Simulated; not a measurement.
## Response to strain in Pt

The reference is Pt in the fcc (Cu type) structure (space group Fm-3m, No. 225; relaxed with 0.1 eV smearing).

```xyz
1
Lattice="0.0000 1.9860 1.9860 1.9860 0.0000 1.9860 1.9860 1.9860 0.0000" Properties=species:S:1:pos:R:3 pbc="T T T"
Pt     0.0000     0.0000     0.0000
```

Cartesian axes are those of the cell as printed.

Strains are applied to the cell and any free atomic positions relax.

Method: Kohn–Sham DFT with the PBE functional, run with PAW and 420 eV plane waves, no SOC.

Candidates:
(a) uniaxial strain ε_zz = +3.00 %
(b) uniaxial strain ε_zz = −1.00 %
(c) uniaxial strain ε_zz = −3.00 %
(d) uniaxial strain ε_zz = +2.50 %
(e) uniaxial strain ε_zz = −0.50 %

Notes on the quantities. energy relative to the base: free energy F.

Q: Order them by energy relative to the base, highest first.

A: (c) uniaxial strain ε_zz = −3.00 % (+14 meV/atom), (a) uniaxial strain ε_zz = +3.00 % (+13 meV/atom), (d) uniaxial strain ε_zz = +2.50 % (+8.9 meV/atom), (b) uniaxial strain ε_zz = −1.00 % (+1.5 meV/atom), (e) uniaxial strain ε_zz = −0.50 % (+0.4 meV/atom)

Whether these cells are dynamically stable was not tested. All final runs are without spin polarisation. Pt lies near a magnetic instability that expansion can trigger; it was not tested.
